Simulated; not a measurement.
# What biaxial strain +2.00 %, plane normal [001], relaxed out of plane does to HgTe

Start from HgTe in the zinc blende structure (space group F-43m, No. 216; a = 6.510 Å). Axes: x, y, z lie along the cube axes.

Modification: biaxial strain +2.00 %, plane normal [001], relaxed out of plane (Cartesian); in-plane vectors clamped, the third vector and the atoms free.

Method: PBEsol (PAW; 420 eV plane waves; no spin-orbit coupling). Γ-centred 9×9×9 mesh, Fermi–Dirac width 0.05 eV.

The volume per atom increases by 0.374 Å³ to 34.86 Å³ and the space group goes from F-43m (No. 216) to I-4m2 (No. 119). The shortest interatomic distance increases by 0.0116 Å (2.819 Å → 2.830 Å) and the energy increases by 3.1 meV/atom. The band gap changes from zero to 0.05 eV (uncertain: the edges found look like a band crossing or inverted bands; the changed cell) and the out-of-plane strain amounts to -2.84 % (rough). The mean in-plane stress (compression positive) is -0.7 GPa (rough).

Final structure (turned so that z lies along the plane normal):

```yaml
crystal:
  lattice:
    - [4.69517, 0.00000, 0.00000]
    - [0.00000, 4.69517, 0.00000]
    - [2.34759, -2.34759, 3.16239]
  atoms:
    - { symbol: Hg, position: [0.00000, 0.00000, 0.00000] }
    - { symbol: Te, position: [0.75000, 0.75000, 0.50000] }
```

Without a gap, meshes like the base's 9×9×9 leave anisotropic stresses uncertain by several tenths of a GPa, and small strain energies with them. Spin-orbit coupling, missing from the scalar runs, can matter with Hg and Te. Stability against distortions was not tested. The final runs are not spin-polarised. The zero gap of unstrained HgTe is a property of the material, a semimetal with inverted bands; the size of the small gap under strain depends on the functional and on spin-orbit coupling.
